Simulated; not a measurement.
Cell and atoms of amorphous Ti16Si32: The frame is taken from the quench, at a set temperature of 300 K (mean kinetic temperature of the stretch 322 K), run with the CHGNet potential and a short-range wall. The volume is set by the preparation, not predicted. It is a model cell: composition and starting density were chosen by hand, and all elements were melted together. Levels lie close to the Fermi energy in this frame, and no moments were tried. The stretch lasted under a few ps.

```
CELL_PARAMETERS angstrom
      9.08108     0.00000     0.00000
      0.00000     9.08108     0.00000
      0.00000     0.00000     9.08108
ATOMIC_POSITIONS crystal
  Ti 0.00294 0.69456 0.89344
  Ti 0.85806 0.18083 0.69647
  Ti 0.40473 0.67316 0.95921
  Ti 0.68817 0.49763 0.82598
  Ti 0.29361 0.29504 0.48614
  Ti 0.49562 0.95859 0.89679
  Ti 0.12772 0.09242 0.87689
  Ti 0.54768 0.22638 0.69213
  Ti 0.88285 0.51381 0.15046
  Ti 0.18678 0.42508 0.95955
  Ti 0.85878 0.88435 0.46485
  Ti 0.26316 0.10986 0.18342
  Ti 0.40474 0.59102 0.31381
  Ti 0.96044 0.19617 0.35882
  Ti 0.22728 0.60805 0.64372
  Ti 0.70815 0.99649 0.18592
  Si 0.70676 0.27233 0.21075
  Si 0.69913 0.75072 0.99534
  Si 0.94299 0.89445 0.71929
  Si 0.51119 0.72099 0.70075
  Si 0.76238 0.38898 0.55413
  Si 0.90202 0.78532 0.17405
  Si 0.22331 0.88457 0.04447
  Si 0.39373 0.22301 0.96100
  Si 0.59325 0.51231 0.11363
  Si 0.49090 0.47850 0.54316
  Si 0.12070 0.32514 0.70766
  Si 0.08093 0.92773 0.31378
  Si 0.71476 0.12724 0.45304
  Si 0.86826 0.64662 0.62880
  Si 0.03144 0.45296 0.48202
  Si 0.08831 0.06444 0.57600
  Si 0.01332 0.23131 0.08749
  Si 0.67624 0.94548 0.67294
  Si 0.59134 0.83135 0.41081
  Si 0.45142 0.87332 0.17848
  Si 0.24861 0.84610 0.77967
  Si 0.92566 0.38327 0.88510
  Si 0.16446 0.39654 0.25677
  Si 0.42670 0.32595 0.20430
  Si 0.35952 0.04829 0.63333
  Si 0.30531 0.82367 0.44346
  Si 0.68210 0.57979 0.34475
  Si 0.47783 0.10084 0.35130
  Si 0.17061 0.63588 0.14281
  Si 0.67030 0.18975 0.94073
  Si 0.86761 0.99539 0.95882
  Si 0.40590 0.43930 0.78975
```

Level of theory: PBE, scalar-relativistic without spin-orbit coupling (plane waves to 420 eV, PAW). Sampling: one k-point at (1/4, 1/4, 1/4); Fermi-Dirac width 0.1 eV; no spin polarisation. One k-point is coarse where levels lie close to the Fermi energy, as here: forces can move by some tenths of an eV/Å on a denser mesh.

Question: What static pressure (without the ions' kinetic part) does the frame have on this sampling and cutoff?

Answer: -2.7 kbar

Question: Give the DFT forces beside those of the CHGNet potential, and the mean absolute difference of the components.

Answer: 
```json
[
 {"atom": "Ti1", "Fx": "0.29", "Fy": "-0.08", "Fz": "0.79", "Fx CHGNet": "0.05", "Fy CHGNet": "-0.13", "Fz CHGNet": "0.66"},
 {"atom": "Ti2", "Fx": "-0.57", "Fy": "-0.64", "Fz": "0.44", "Fx CHGNet": "0.03", "Fy CHGNet": "-0.71", "Fz CHGNet": "0.26"},
 {"atom": "Ti3", "Fx": "-0.57", "Fy": "-0.47", "Fz": "0.19", "Fx CHGNet": "-0.21", "Fy CHGNet": "-0.59", "Fz CHGNet": "0.30"},
 {"atom": "Ti4", "Fx": "-0.30", "Fy": "0.36", "Fz": "-0.21", "Fx CHGNet": "-0.16", "Fy CHGNet": "0.60", "Fz CHGNet": "0.04"},
 {"atom": "Ti5", "Fx": "-0.26", "Fy": "-0.35", "Fz": "-0.24", "Fx CHGNet": "-0.18", "Fy CHGNet": "-0.11", "Fz CHGNet": "-0.43"},
 {"atom": "Ti6", "Fx": "-0.21", "Fy": "0.06", "Fz": "-0.31", "Fx CHGNet": "-0.20", "Fy CHGNet": "0.56", "Fz CHGNet": "0.30"},
 {"atom": "Ti7", "Fx": "0.43", "Fy": "-0.24", "Fz": "-0.71", "Fx CHGNet": "0.27", "Fy CHGNet": "-0.41", "Fz CHGNet": "-0.47"},
 {"atom": "Ti8", "Fx": "0.88", "Fy": "0.34", "Fz": "-0.98", "Fx CHGNet": "0.45", "Fy CHGNet": "-0.11", "Fz CHGNet": "-0.45"},
 {"atom": "Ti9", "Fx": "0.76", "Fy": "-1.30", "Fz": "-0.16", "Fx CHGNet": "0.40", "Fy CHGNet": "-1.10", "Fz CHGNet": "-0.31"},
 {"atom": "Ti10", "Fx": "0.98", "Fy": "-0.49", "Fz": "0.97", "Fx CHGNet": "0.12", "Fy CHGNet": "-0.13", "Fz CHGNet": "0.86"},
 {"atom": "Ti11", "Fx": "0.40", "Fy": "-0.37", "Fz": "-0.80", "Fx CHGNet": "0.04", "Fy CHGNet": "0.03", "Fz CHGNet": "-0.70"},
 {"atom": "Ti12", "Fx": "-1.19", "Fy": "0.13", "Fz": "-0.21", "Fx CHGNet": "-0.95", "Fy CHGNet": "0.42", "Fz CHGNet": "0.05"},
 {"atom": "Ti13", "Fx": "-1.21", "Fy": "0.58", "Fz": "-0.96", "Fx CHGNet": "-0.89", "Fy CHGNet": "0.39", "Fz CHGNet": "-0.50"},
 {"atom": "Ti14", "Fx": "0.40", "Fy": "0.94", "Fz": "0.05", "Fx CHGNet": "0.39", "Fy CHGNet": "0.47", "Fz CHGNet": "-0.17"},
 {"atom": "Ti15", "Fx": "-0.53", "Fy": "-0.88", "Fz": "-0.35", "Fx CHGNet": "0.01", "Fy CHGNet": "-0.58", "Fz CHGNet": "-0.40"},
 {"atom": "Ti16", "Fx": "-0.48", "Fy": "0.20", "Fz": "-0.23", "Fx CHGNet": "-0.29", "Fy CHGNet": "-0.06", "Fz CHGNet": "0.06"},
 {"atom": "Si17", "Fx": "0.62", "Fy": "0.68", "Fz": "-0.51", "Fx CHGNet": "0.29", "Fy CHGNet": "0.51", "Fz CHGNet": "-0.35"},
 {"atom": "Si18", "Fx": "0.32", "Fy": "0.03", "Fz": "-0.42", "Fx CHGNet": "0.11", "Fy CHGNet": "-0.20", "Fz CHGNet": "-0.37"},
 {"atom": "Si19", "Fx": "0.48", "Fy": "0.10", "Fz": "0.60", "Fx CHGNet": "0.08", "Fy CHGNet": "0.32", "Fz CHGNet": "0.68"},
 {"atom": "Si20", "Fx": "0.40", "Fy": "-0.52", "Fz": "-0.09", "Fx CHGNet": "0.03", "Fy CHGNet": "-0.22", "Fz CHGNet": "0.11"},
 {"atom": "Si21", "Fx": "-0.31", "Fy": "1.08", "Fz": "-0.81", "Fx CHGNet": "-0.40", "Fy CHGNet": "0.53", "Fz CHGNet": "-0.54"},
 {"atom": "Si22", "Fx": "-0.07", "Fy": "0.14", "Fz": "0.17", "Fx CHGNet": "0.25", "Fy CHGNet": "0.36", "Fz CHGNet": "0.01"},
 {"atom": "Si23", "Fx": "-0.81", "Fy": "-0.24", "Fz": "-0.41", "Fx CHGNet": "-0.45", "Fy CHGNet": "-0.66", "Fz CHGNet": "-0.39"},
 {"atom": "Si24", "Fx": "-0.16", "Fy": "-0.08", "Fz": "-1.43", "Fx CHGNet": "0.19", "Fy CHGNet": "-0.16", "Fz CHGNet": "-0.69"},
 {"atom": "Si25", "Fx": "0.00", "Fy": "0.09", "Fz": "-0.89", "Fx CHGNet": "0.23", "Fy CHGNet": "0.05", "Fz CHGNet": "-0.98"},
 {"atom": "Si26", "Fx": "0.97", "Fy": "-0.23", "Fz": "0.45", "Fx CHGNet": "0.77", "Fy CHGNet": "-0.06", "Fz CHGNet": "0.59"},
 {"atom": "Si27", "Fx": "-0.01", "Fy": "0.39", "Fz": "0.39", "Fx CHGNet": "0.01", "Fy CHGNet": "0.21", "Fz CHGNet": "-0.38"},
 {"atom": "Si28", "Fx": "0.84", "Fy": "0.77", "Fz": "0.02", "Fx CHGNet": "0.69", "Fy CHGNet": "0.21", "Fz CHGNet": "-0.08"},
 {"atom": "Si29", "Fx": "-0.49", "Fy": "-0.06", "Fz": "0.42", "Fx CHGNet": "-0.29", "Fy CHGNet": "0.10", "Fz CHGNet": "0.42"},
 {"atom": "Si30", "Fx": "0.35", "Fy": "-0.21", "Fz": "0.52", "Fx CHGNet": "0.31", "Fy CHGNet": "-0.44", "Fz CHGNet": "0.09"},
 {"atom": "Si31", "Fx": "-0.08", "Fy": "0.15", "Fz": "0.25", "Fx CHGNet": "-0.18", "Fy CHGNet": "0.05", "Fz CHGNet": "0.53"},
 {"atom": "Si32", "Fx": "0.19", "Fy": "0.22", "Fz": "-0.46", "Fx CHGNet": "0.34", "Fy CHGNet": "0.31", "Fz CHGNet": "-0.20"},
 {"atom": "Si33", "Fx": "-0.55", "Fy": "-0.22", "Fz": "0.74", "Fx CHGNet": "-0.28", "Fy CHGNet": "0.28", "Fz CHGNet": "0.39"},
 {"atom": "Si34", "Fx": "-0.48", "Fy": "0.09", "Fz": "-0.08", "Fx CHGNet": "-0.50", "Fy CHGNet": "0.28", "Fz CHGNet": "0.08"},
 {"atom": "Si35", "Fx": "-0.70", "Fy": "-0.49", "Fz": "0.00", "Fx CHGNet": "-0.41", "Fy CHGNet": "-0.32", "Fz CHGNet": "-0.13"},
 {"atom": "Si36", "Fx": "0.12", "Fy": "-0.48", "Fz": "-0.02", "Fx CHGNet": "0.26", "Fy CHGNet": "-0.17", "Fz CHGNet": "0.15"},
 {"atom": "Si37", "Fx": "-0.19", "Fy": "-0.31", "Fz": "-0.06", "Fx CHGNet": "0.09", "Fy CHGNet": "-0.07", "Fz CHGNet": "-0.05"},
 {"atom": "Si38", "Fx": "0.41", "Fy": "0.22", "Fz": "0.01", "Fx CHGNet": "0.35", "Fy CHGNet": "0.20", "Fz CHGNet": "0.49"},
 {"atom": "Si39", "Fx": "-0.42", "Fy": "-0.47", "Fz": "-0.34", "Fx CHGNet": "-0.33", "Fy CHGNet": "-0.32", "Fz CHGNet": "-0.32"},
 {"atom": "Si40", "Fx": "0.40", "Fy": "0.71", "Fz": "0.68", "Fx CHGNet": "0.22", "Fy CHGNet": "0.57", "Fz CHGNet": "0.30"},
 {"atom": "Si41", "Fx": "-1.03", "Fy": "-1.07", "Fz": "-0.23", "Fx CHGNet": "-0.61", "Fy CHGNet": "-0.59", "Fz CHGNet": "-0.11"},
 {"atom": "Si42", "Fx": "0.04", "Fy": "0.63", "Fz": "0.64", "Fx CHGNet": "-0.02", "Fy CHGNet": "0.16", "Fz CHGNet": "0.18"},
 {"atom": "Si43", "Fx": "0.91", "Fy": "0.37", "Fz": "1.17", "Fx CHGNet": "0.66", "Fy CHGNet": "0.13", "Fz CHGNet": "0.97"},
 {"atom": "Si44", "Fx": "0.06", "Fy": "-0.03", "Fz": "0.77", "Fx CHGNet": "-0.13", "Fy CHGNet": "0.03", "Fz CHGNet": "0.53"},
 {"atom": "Si45", "Fx": "-0.42", "Fy": "0.70", "Fz": "0.17", "Fx CHGNet": "-0.46", "Fy CHGNet": "0.41", "Fz CHGNet": "-0.29"},
 {"atom": "Si46", "Fx": "0.51", "Fy": "0.08", "Fz": "0.81", "Fx CHGNet": "0.23", "Fy CHGNet": "0.02", "Fz CHGNet": "0.28"},
 {"atom": "Si47", "Fx": "0.51", "Fy": "0.00", "Fz": "-0.09", "Fx CHGNet": "0.35", "Fy CHGNet": "-0.21", "Fz CHGNet": "-0.26"},
 {"atom": "Si48", "Fx": "-0.25", "Fy": "0.17", "Fz": "0.79", "Fx CHGNet": "-0.28", "Fy CHGNet": "0.14", "Fz CHGNet": "0.24"}
]
```
(forces in eV/Å)
Mean absolute difference 0.242 eV/Å against an r.m.s. DFT component of 0.54 eV/Å.
